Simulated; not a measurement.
Consider SrHfO₃ in the cubic perovskite structure (space group Pm-3m, No. 221; a = 4.106 Å).

Now apply this change: a negative pressure, −1 GPa.

Levels (PAW, earlier PAW set): PBEsol (420 eV, no spin-orbit coupling); PBEsol+SOC (600 eV, spin-orbit coupling included).

The geometry is relaxed with PBEsol.

- PBEsol smallest direct gap: 3.90 eV
- PBEsol lowest conduction level above the VBM at special points: Γ 3.71 eV; X 4.28 eV; R 6.18 eV; M 6.50 eV

**Question.** What does PBEsol+SOC give at this geometry for the smallest direct gap, hole mass and lowest conduction level above the VBM at special points?

**Answer.** The smallest direct gap decreases by 0.18 eV (3.90 eV → 3.72 eV); the hole mass (degenerate bands, along [100]) amounts to 0.89, 2.3 mₑ (at R); the lowest conduction level above the VBM at special points goes from Γ 3.71 eV; X 4.28 eV; R 6.18 eV; M 6.50 eV to Γ 3.63 eV; X 4.27 eV; R 6.13 eV; M 6.40 eV.

Single points use the geometry relaxed with PBEsol. Their cutoffs differ, which shifts pressures a little. Differences between runs with and without spin-orbit coupling are approximate. Spin-orbit coupling, missing from the scalar runs, can matter with Hf. Load acts through the strain it causes; cell and atoms are relaxed under it. Masses are band curvatures over ±0.01 Å⁻¹ around the edge. No phonon test of stability was made. Many cubic perovskites are stable only at high temperature; tilts and polar distortions were not tested.
